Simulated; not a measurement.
(ZnSe)14/(ZnTe)2 zinc blende (001) superlattice on InP

A (001) superlattice of 14 double layers of ZnSe and 2 of ZnTe (both in the zinc blende type), in-plane lattice that of InP; the cell holds Zn16Se14Te2.

The numbers are results of PBE (plane waves to 420 eV, PAW), not measurements. Spin–orbit coupling is left out; with elements this heavy it can move edges by tenths of an eV. Its k-point mesh 6×6×1, Fermi–Dirac width 0.01 eV.

```
Quantity                                                                                 Value
-----------------------------------------------------------------------  ---------------------
period                                                                                 44.66 Å
in-plane lattice vector                                                                4.215 Å
strain of bulk ZnSe held on this lattice, in plane and along the normal  +3.97 %, then -4.65 %
strain of bulk ZnTe held on this lattice, in plane and along the normal  -3.55 %, then +3.65 %
PBE gap of the superlattice over the mesh and listed points off it                     0.73 eV
```

```
CELL_PARAMETERS angstrom
      4.21475     0.00000     0.00000
      0.00000     4.21475     0.00000
      0.00000     0.00000    44.65943
ATOMIC_POSITIONS crystal
  Zn 0.00000 0.00000 0.00169
  Se 0.50000 0.00000 0.03252
  Zn 0.50000 0.50000 0.06322
  Se 0.00000 0.50000 0.09380
  Zn 0.00000 0.00000 0.12440
  Se 0.50000 0.00000 0.15498
  Zn 0.50000 0.50000 0.18557
  Se 0.00000 0.50000 0.21615
  Zn 0.00000 0.00000 0.24674
  Se 0.50000 0.00000 0.27733
  Zn 0.50000 0.50000 0.30792
  Se 0.00000 0.50000 0.33851
  Zn 0.00000 0.00000 0.36911
  Se 0.50000 0.00000 0.39970
  Zn 0.50000 0.50000 0.43030
  Se 0.00000 0.50000 0.46089
  Zn 0.00000 0.00000 0.49149
  Se 0.50000 0.00000 0.52208
  Zn 0.50000 0.50000 0.55268
  Se 0.00000 0.50000 0.58327
  Zn 0.00000 0.00000 0.61385
  Se 0.50000 0.00000 0.64444
  Zn 0.50000 0.50000 0.67502
  Se 0.00000 0.50000 0.70561
  Zn 0.00000 0.00000 0.73620
  Se 0.50000 0.00000 0.76680
  Zn 0.50000 0.50000 0.79738
  Se 0.00000 0.50000 0.82807
  Zn 0.00000 0.00000 0.85891
  Te 0.50000 0.00000 0.89466
  Zn 0.50000 0.50000 0.93030
  Te 0.00000 0.50000 0.96594
```
